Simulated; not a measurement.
Start from HgTe in the zinc blende structure (space group F-43m, No. 216; a = 6.5728 Å).

Level of theory: r2SCAN (PAW; 500 eV plane waves; spin-orbit coupling left out).

One change was made to it. Results:

```tsv
quantity	base	after
density	7.68 g/cm³	7.99 g/cm³
shortest interatomic distance	284.6 pm	279.2 pm
```

Task: Which change produced these results?
A. Hg → Au
B. Hg → Pd
C. Te → H
D. Te → Sb

Result: D, Te → Sb. For comparison, the density in the other runs: Hg → Au gives 9.00 g/cm³; Te → H gives 10.97 g/cm³; Hg → Pd gives 7.21 g/cm³.

Relaxations started from symmetric cells, and stability against distortions was not tested. As relaxed here, HgSb, AuTe, HgH and PdTe are hypothetical phases, not in the database extracts checked. The final runs are not spin-polarised. An odd electron count without spin: HgSb, AuTe and HgH.
